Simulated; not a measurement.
Rb₂TiCl₆ (Fm-3m, No. 225, 9 atoms in the cell; start COD 1010193), treated with PBEsol (PAW).

Numerical settings: plane-wave cutoff 520 eV, 6×6×6 k mesh, Fermi–Dirac smearing 0.01 eV, no spin polarisation, scalar-relativistic PAW data made under PBE.

Cell (measured lattice):

Rb$_{2}$TiCl$_{6}$ is modelled in the cubic space group Fm-3m (No. 225), Pearson symbol cF36. Cell: a = 9.922 Å, b = 9.922 Å, c = 9.922 Å, α = 90.00°, β = 90.00°, γ = 90.00°. Rb on 8c sees 12 Cl at 3.511 Å (cuboctahedral). Ti on 4a is surrounded by 6 Cl at 2.332 Å (octahedral). Cl on 24e sees 1 Ti at 2.332 Å and 4 Rb at 3.511 Å (square pyramidal). (Neighbours: up to the widest gap in distance over summed covalent radii, below 1.35, at either atom; cation-cation and far metal-metal contacts left out.)
(The calculation used a cell of 9 atoms; values per cell refer to that cell.)

### Question
Predict the band gap, smallest direct gap on the k points sampled and direct gap at Γ.

### Answer

- band gap: 2.15 eV
- smallest direct gap on the k points sampled: 2.17 eV
- direct gap at Γ: 2.20 eV

Note: the file's cell can be that of a phase stable at another temperature; cell and atoms aren't relaxed at this level (largest force component 0.07 eV/Å).

Spin–orbit coupling is not included.

The computed numbers hold no vibrational or temperature effects.

It cost around 40 core-seconds (rough) of CPU time.
